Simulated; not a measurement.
Start of a relaxation of (InSb)5/(CdTe)11 zinc blende (110) superlattice on InSb (the substrate's cell is 0.3 % off cubic on its mesh, so the two in-plane strains differ):

```yaml
crystal:
  lattice:
    - [4.69647, 0.00000, 0.00000]
    - [0.00000, 6.62475, 0.00000]
    - [0.00000, 0.00000, 37.50553]
  atoms:
    - { symbol: In, position: [0.00000, 0.00000, 0.00000] }
    - { symbol: Sb, position: [0.50000, 0.25000, 0.00000] }
    - { symbol: In, position: [0.50000, 0.50000, 0.06261] }
    - { symbol: Sb, position: [0.00000, 0.75000, 0.06261] }
    - { symbol: In, position: [0.00000, 0.00000, 0.12522] }
    - { symbol: Sb, position: [0.50000, 0.25000, 0.12522] }
    - { symbol: In, position: [0.50000, 0.50000, 0.18783] }
    - { symbol: Sb, position: [0.00000, 0.75000, 0.18783] }
    - { symbol: In, position: [0.00000, 0.00000, 0.25044] }
    - { symbol: Sb, position: [0.50000, 0.25000, 0.25044] }
    - { symbol: Cd, position: [0.50000, 0.50000, 0.31297] }
    - { symbol: Te, position: [0.00000, 0.75000, 0.31297] }
    - { symbol: Cd, position: [0.00000, 0.00000, 0.37542] }
    - { symbol: Te, position: [0.50000, 0.25000, 0.37542] }
    - { symbol: Cd, position: [0.50000, 0.50000, 0.43787] }
    - { symbol: Te, position: [0.00000, 0.75000, 0.43787] }
    - { symbol: Cd, position: [0.00000, 0.00000, 0.50032] }
    - { symbol: Te, position: [0.50000, 0.25000, 0.50032] }
    - { symbol: Cd, position: [0.50000, 0.50000, 0.56277] }
    - { symbol: Te, position: [0.00000, 0.75000, 0.56277] }
    - { symbol: Cd, position: [0.00000, 0.00000, 0.62522] }
    - { symbol: Te, position: [0.50000, 0.25000, 0.62522] }
    - { symbol: Cd, position: [0.50000, 0.50000, 0.68767] }
    - { symbol: Te, position: [0.00000, 0.75000, 0.68767] }
    - { symbol: Cd, position: [0.00000, 0.00000, 0.75012] }
    - { symbol: Te, position: [0.50000, 0.25000, 0.75012] }
    - { symbol: Cd, position: [0.50000, 0.50000, 0.81257] }
    - { symbol: Te, position: [0.00000, 0.75000, 0.81257] }
    - { symbol: Cd, position: [0.00000, 0.00000, 0.87502] }
    - { symbol: Te, position: [0.50000, 0.25000, 0.87502] }
    - { symbol: Cd, position: [0.50000, 0.50000, 0.93747] }
    - { symbol: Te, position: [0.00000, 0.75000, 0.93747] }
```

Computed with PBE (plane waves to 420 eV, PAW). Spin–orbit coupling is left out. Its k-point mesh 7×5×1, Fermi–Dirac width 0.01 eV.

Held fixed: cell quantities a, b, angles; free forces relaxed under 0.02 eV/Å.

**Question.** What does it relax into, and how much energy is released?

**Answer.** The energy falls by 0.064 eV, and the end has space group Pmm2, which the start had and the run cannot lower.

```yaml
crystal:
  lattice:
    - [4.69647, 0.00000, 0.00000]
    - [0.00000, 6.62475, 0.00000]
    - [0.00000, 0.00000, 37.47125]
  atoms:
    - { symbol: In, position: [0.00000, 0.99705, 0.00201] }
    - { symbol: Sb, position: [0.50000, 0.24255, 0.99875] }
    - { symbol: In, position: [0.50000, 0.48122, 0.06222] }
    - { symbol: Sb, position: [0.00000, 0.73252, 0.06262] }
    - { symbol: In, position: [0.00000, 0.98386, 0.12522] }
    - { symbol: Sb, position: [0.50000, 0.23517, 0.12522] }
    - { symbol: In, position: [0.50000, 0.48122, 0.18823] }
    - { symbol: Sb, position: [0.00000, 0.73252, 0.18783] }
    - { symbol: In, position: [0.00000, 0.99705, 0.24843] }
    - { symbol: Sb, position: [0.50000, 0.24255, 0.25169] }
    - { symbol: Cd, position: [0.50000, 0.49894, 0.31197] }
    - { symbol: Te, position: [0.00000, 0.75476, 0.31336] }
    - { symbol: Cd, position: [0.00000, 0.01010, 0.37585] }
    - { symbol: Te, position: [0.50000, 0.25845, 0.37590] }
    - { symbol: Cd, position: [0.50000, 0.50711, 0.43844] }
    - { symbol: Te, position: [0.00000, 0.75633, 0.43788] }
    - { symbol: Cd, position: [0.00000, 0.00597, 0.50046] }
    - { symbol: Te, position: [0.50000, 0.25515, 0.50057] }
    - { symbol: Cd, position: [0.50000, 0.50565, 0.56295] }
    - { symbol: Te, position: [0.00000, 0.75481, 0.56280] }
    - { symbol: Cd, position: [0.00000, 0.00530, 0.62522] }
    - { symbol: Te, position: [0.50000, 0.25444, 0.62522] }
    - { symbol: Cd, position: [0.50000, 0.50565, 0.68749] }
    - { symbol: Te, position: [0.00000, 0.75481, 0.68764] }
    - { symbol: Cd, position: [0.00000, 0.00597, 0.74998] }
    - { symbol: Te, position: [0.50000, 0.25515, 0.74987] }
    - { symbol: Cd, position: [0.50000, 0.50711, 0.81200] }
    - { symbol: Te, position: [0.00000, 0.75633, 0.81256] }
    - { symbol: Cd, position: [0.00000, 0.01010, 0.87459] }
    - { symbol: Te, position: [0.50000, 0.25845, 0.87454] }
    - { symbol: Cd, position: [0.50000, 0.49894, 0.93847] }
    - { symbol: Te, position: [0.00000, 0.75476, 0.93708] }
```
